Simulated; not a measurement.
System: InGaP2 (R3m, No. 160, 4 atoms in the cell; start mp-1223642). Method: HSE06 form with 35 % exact exchange (PAW).

Settings: plane-wave cutoff 460 eV, 8×8×8 k mesh, Fermi–Dirac smearing 0.01 eV, scalar-relativistic PAW data made under PBE.

Cell (relaxed with PBEsol):

GaInP₂ is taken in the trigonal space group R3m, hexagonal axes (No. 160), Pearson symbol hR4. Conventional cell: a = b = 3.9989 Å, c = 19.6844 Å, α = β = 90.00°, γ = 120.00°. In on 3a has 4 P at 2.495–2.542 Å (tetrahedral). Ga on 3a has 4 P at 2.348–2.420 Å (tetrahedral). P1 on 3a is coordinated by 1 Ga at 2.348 Å and 3 In at 2.495 Å (tetrahedral). P2 on 3a sees 3 Ga at 2.420 Å and 1 In at 2.542 Å (tetrahedral). (Neighbours: up to the widest gap in distance over summed covalent radii, below 1.35, at either atom; cation-cation and far metal-metal contacts left out.)
(The calculation used a cell of 4 atoms; values per cell refer to that cell.)

Q: Predict the band gap.

A: 
- band gap = 1.90 eV (on the SCF k mesh)

Note: cell and atoms aren't relaxed at this level (largest force component 0.07 eV/Å, pressure 0.3 GPa).

Spin–orbit coupling is not included.

Computed values are for the static lattice.

A start named mp-… is a Materials Project structure, which need not be a measured phase.
